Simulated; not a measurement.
Effect of uniaxial strain ε_zz = −2.00 % on HgSe

Take HgSe in the zinc blende structure (space group F-43m, No. 216; a = 6.1328 Å) as the base. Axes: x, y, z lie along the cube axes.

One thing is altered: the cell is compressed by 2.00 % along z with no lateral relaxation, atoms relaxed at fixed cell.

The values are results of DFT with PBEsol, PAW potentials and a 420 eV plane-wave cutoff, no spin-orbit coupling, not measurements. Settings: 9×9×9 k-points, 0.05 eV Fermi–Dirac smearing.

```json
[
 {"quantity": "volume per atom", "base": "28.83 Å³", "changed": "28.26 Å³", "shift": "-0.577 Å³"},
 {"quantity": "energy relative to the base (free energy F)", "base": "0 meV/atom", "changed": "+2.3 meV/atom", "shift": "+2.3 meV/atom"},
 {"quantity": "band gap", "base": "zero", "changed": "zero", "shift": "–"},
 {"quantity": "stress (xx, yy, zz, yz, xz, xy; compression positive) (rough)", "base": "–", "changed": "(1.0, 1.0, 1.3, 0.0, 0.0, 0.0) GPa", "shift": "–"}
]
```

Final structure:

```
CELL_PARAMETERS angstrom
      0.00000     3.06639     3.00506
      3.06639     0.00000     3.00506
      3.06639     3.06639     0.00000
ATOMIC_POSITIONS crystal
  Hg 0.00000 0.00000 0.00000
  Se 0.25000 0.25000 0.25000
```

Without a gap, meshes like the base's 9×9×9 leave anisotropic stresses uncertain by several tenths of a GPa, and small strain energies with them. With Hg present, leaving out spin-orbit coupling can change the band edges. Stability against distortions was not tested. The final runs are not spin-polarised. Gaps under 0.05 eV, about the width of the smearing, are given as zero. Zinc blende HgSe is known as a zero-gap semimetal in experiment too.
